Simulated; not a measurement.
InS on InS on InS on InS (facing S atop S, which symmetry holds and which is mostly a maximum against sliding; InS a predicted or substrate-bound sheet, here free), space group P-3m1.

```
CELL_PARAMETERS angstrom
      3.87341     0.00000     0.00000
     -1.93670     3.35447     0.00000
      0.00000     0.00000    48.10000
ATOMIC_POSITIONS crystal
  S  0.66667 0.33333 0.17166
  In 0.33333 0.66667 0.19651
  In 0.33333 0.66667 0.25468
  S  0.66667 0.33333 0.27951
  S  0.66667 0.33333 0.35459
  In 0.00000 0.00000 0.37940
  In 0.00000 0.00000 0.43756
  S  0.66667 0.33333 0.46236
  S  0.66667 0.33333 0.53764
  In 0.33333 0.66667 0.56244
  In 0.33333 0.66667 0.62060
  S  0.66667 0.33333 0.64541
  S  0.66667 0.33333 0.72049
  In 0.00000 0.00000 0.74532
  In 0.00000 0.00000 0.80349
  S  0.66667 0.33333 0.82834
```

Method: PBE+D3(BJ) (plane waves to 420 eV, PAW). Spin–orbit coupling is left out; PBE gaps are too small against experiment. Its k-point mesh 9×9×1, Fermi–Dirac width 0.01 eV. A dipole correction is on.

Q: List the levels next to the gap at Γ of this cell's own (folded) zone, from E_v, the highest valence level found on the k-mesh (the true band top can lie slightly higher, between mesh points; the table ends after a fixed count of bands, which can cut a degenerate set).

A: 
```csv
band,E − E_v (eV)
v4,-0.847
v3,-0.604
v2,-0.295
v1,-0.027
c1,1.286
c2,1.453
c3,1.644
c4,1.784
```
